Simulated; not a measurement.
C (diamond, stretched along [111] to R-3m), PBE, rigid bands: Condition of this run: uniaxial stress along [111] of -77 GPa (compression positive) (the target of the relaxation). band gap 3.03 eV, N_c = 4.93e18 cm⁻³ and N_v = 1.18e19 cm⁻³ at 300 K, direction-averaged conductivity masses of 0.206 mₑ (electrons) and 0.234 mₑ (holes). Take k_BT = 0.02585 eV.

**Question.** Find the intrinsic carrier density and the intrinsic Fermi level.

**Answer.** n_i = √(N_c N_v) exp(−E_g/2k_BT) = 7.63e18 × exp(−58.60) = 2.7e-7 cm⁻³. The level lies (k_BT/2) ln(N_v/N_c) = 11 meV from mid-gap (positive towards the conduction band). Each 0.1 eV added to the gap lowers n_i by a factor of 6.9.

**Question.** What thermal injection velocity √(2k_BT/πm) would limit a ballistic channel, if the averaged masses held along it?

**Answer.** 1.19e7 cm/s for electrons and 1.11e7 cm/s for holes, a ratio of √(m_h/m_e) = 1.07, for dilute carriers.

**Question.** A film of it is 3 nm thick. Estimate the confinement energies in an infinite well with the averaged masses.

**Answer.** ħ²π²/(2m t²) = 0.376 eV·nm²/(m/mₑ × t²) gives 203 meV for electrons and 179 meV for holes, so the gap would widen to about 3.41 eV. Finite barriers and nonparabolic bands lower this, and with several valleys or bands the heaviest mass along the normal sets the lowest level, not this average.

Rigid, parabolic bands with the computed gap; masses take one relaxation time for all states. Under this tension both carriers are much lighter along [111] than across it, so real injection velocities and confinement energies depend strongly on direction. Spin-orbit coupling is left out. Geometry: cell and atoms relaxed with PBEsol.
